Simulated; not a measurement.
Consider KNbO$_{3}$ (space group P4mm, No. 99; a = 3.975 Å, c = 4.108 Å). Axes: x, y, z lie along a, b, c of the conventional cell.

Computed with r2SCAN, PAW, 500 eV (scalar-relativistic without spin-orbit coupling).

Strains are applied to the cell and any free atomic positions relax; under stress the whole cell relaxes.

One change was made to it. Results:

The gap character stays indirect, A → Γ; the smallest direct gap drops by 0.049 eV (2.90 eV → 2.86 eV); the band gap falls by 0.02 eV (2.00 eV → 1.98 eV); the energy increases by 1.2 meV/atom.

### Question
Name the change that was made.
(A) uniaxial stress, 2 GPa compression along z
(B) uniaxial strain ε_zz = −4.47 %
(C) isotropic strain −0.28 %

### Answer
A, uniaxial stress, 2 GPa compression along z. For comparison, the smallest direct gap in the other runs: isotropic strain −0.28 % gives 2.92 eV; uniaxial strain ε_zz = −4.47 % gives 2.73 eV.

Beyond what the load breaks, stability against distortions was not tested. This is not the structure that KNbO3 has at room temperature and ambient pressure.
